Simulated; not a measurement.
Given:

```
CELL_PARAMETERS angstrom
      3.29561     0.00000     0.00000
     -1.64780     2.78719     0.00000
      0.00000     0.00000     5.24320
ATOMIC_POSITIONS crystal
  Ga 0.33287 0.66573 0.99926
  Ga 0.66713 0.33427 0.49926
  N  0.33108 0.66215 0.37774
  N  0.66892 0.33785 0.87774
```

No spin polarisation.

All numbers come from PBE/PAW, no spin-orbit coupling. Γ-centred 12×12×6 mesh, Fermi–Dirac width 0.05 eV.

### Question
What stress (xx, yy, zz, yz, xz, xy; compression positive) does the calculation give?

### Answer
(-7.33, -2.52, -1.80, 0.00, 0.00, 0.00) GPa.

### Question
What hole mass does the calculation give?

### Answer
0.15 mₑ along y, 2.2 mₑ across (at Γ).

The levels and masses belong to the bands next to the band gap. The cells carry an imposed strain or load. Masses are band curvatures over ±0.01 Å⁻¹ around the edge. Whether these cells are dynamically stable was not tested. The cell was made from GaN in the wurtzite structure (space group P6_3mc, No. 186) by this change: uniaxial strain ε_xx = +2.40 %.
